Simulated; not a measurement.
The program is run on BeO (P6_3mc, 4 atoms in the cell), and the run fails. The aim is a self-consistent single point with DFT, LDA (PW92), plane waves, PAW files made with PBE.

Cell that was meant: a = 2.7007 Å, b = 2.7007 Å, c = 4.3865 Å, α = 90.00°, β = 90.00°, γ = 120.00°.

Part of the input:

Input:
```yaml
  ecutwfc: 30.9 Ry
kpoints:
  mp_grid: { grid: [11, 11, 6] }
hamiltonain:
  xc: lda
  pseudopotentials: { kind: paw }
scf:
  occupations: { method: fixed }
output:
  forces: true
  eigenvalues: true
  stress: true
hamiltonian:
  pseudopotentials: { kind: paw, paw: { folder: ./paw } }
```

Log, with long lists cut:

```
Error: YAML parse error: error: line 16 column 1: unknown field `hamiltonain`, expected one of crystal, accuracy, basis, kpoints, hamiltonian, magnetization, projection, total_charge, correlation, batch, efield, external_charges, scf, relax, neb, saddle, md, ramp, phonons, dielectric, real_time, elastic, magnetic_configurations, gw, evaluate, workflow, output, checkpoint, execution
  --> <input>:16:1
   |
14 | kpoints:
15 |   mp_grid: { grid: [11, 11, 6] }
16 | hamiltonain:
   | ^ unknown field `hamiltonain`, expected one of crystal, accuracy, basis, kpoints, hamiltonian, magnetization, projection, total_charge, correlation, [...]
17 |   xc: lda
18 |   pseudopotentials: { kind: paw }
   |
```

### Question
From the messages shown, name the fault and mend the input.

### Answer
The program does not know the word hamiltonain. To fix it, write hamiltonian, and merge this block with the hamiltonian block at the end of the input, so that the key stands only once. The program stopped before any SCF iteration.

The sound input it was made from differs as follows (other fixes are possible):
```diff
-hamiltonain:
+hamiltonian:
-  pseudopotentials: { kind: paw }
+  pseudopotentials: { paw: { folder: ./paw }, kind: paw }
-hamiltonian:
-  pseudopotentials: { kind: paw, paw: { folder: ./paw } }
```

With that input, the run converged in 7 iterations: free energy E − TS (on the zero of these files) -1293.5027 eV; top of the valence band (on the code's own zero) 5.51 eV; gap on the k-point mesh 7.52 eV; pressure -8.59 GPa; largest force (vector length) 0.022 eV/Å (DFT, LDA (PW92), plane waves, PAW files made with PBE).

On the sound input: the starting cell comes from a database of computed structures (which also holds hypothetical and non-ambient phases and stackings), without a prior relaxation at this level. Its lattice was rescaled by a random factor within 2.5 % of one. With a pressure of about -9 GPa the cell is away from its equilibrium volume at this level. The program's pressure includes its estimate of the finite-basis (Pulay) stress. Without the estimate this run gives -9.29 GPa.
